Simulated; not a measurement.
Start of a relaxation of cubic perovskite KNbO3, (001) cell, strained to SrTiO3 (KNbO3 held in this type, which need not be the stable form; untilted and non-polar, as the cell's symmetry holds it, where a distortion can lie lower; held in plane at the lattice of SrTiO3):

```yaml
crystal:
  lattice:
    - [3.93647, 0.00000, 0.00000]
    - [0.00000, 3.93647, 0.00000]
    - [0.00000, 0.00000, 4.14029]
  atoms:
    - { symbol: K, position: [0.00000, 0.00000, 0.00000] }
    - { symbol: O, position: [0.50000, 0.50000, 0.00000] }
    - { symbol: Nb, position: [0.50000, 0.50000, 0.50000] }
    - { symbol: O, position: [0.50000, 0.00000, 0.50000] }
    - { symbol: O, position: [0.00000, 0.50000, 0.50000] }
```

All values below come from PBE (plane waves to 420 eV, PAW). Spin–orbit coupling is left out; the runs are not spin-polarised. Its k-point mesh 8×8×8, Fermi–Dirac width 0.01 eV.

Held fixed: cell quantities a, b, angles; free forces relaxed under 0.01 eV/Å.

What does it relax into, and how much energy is released?

The energy falls by 0.025 eV, and the end has space group P4/mmm, which the start had and the run cannot lower.

```yaml
crystal:
  lattice:
    - [3.93647, 0.00000, 0.00000]
    - [0.00000, 3.93647, 0.00000]
    - [0.00000, 0.00000, 4.06342]
  atoms:
    - { symbol: K, position: [0.00000, 0.00000, 0.00000] }
    - { symbol: O, position: [0.50000, 0.50000, 0.00000] }
    - { symbol: Nb, position: [0.50000, 0.50000, 0.50000] }
    - { symbol: O, position: [0.50000, 0.00000, 0.50000] }
    - { symbol: O, position: [0.00000, 0.50000, 0.50000] }
```
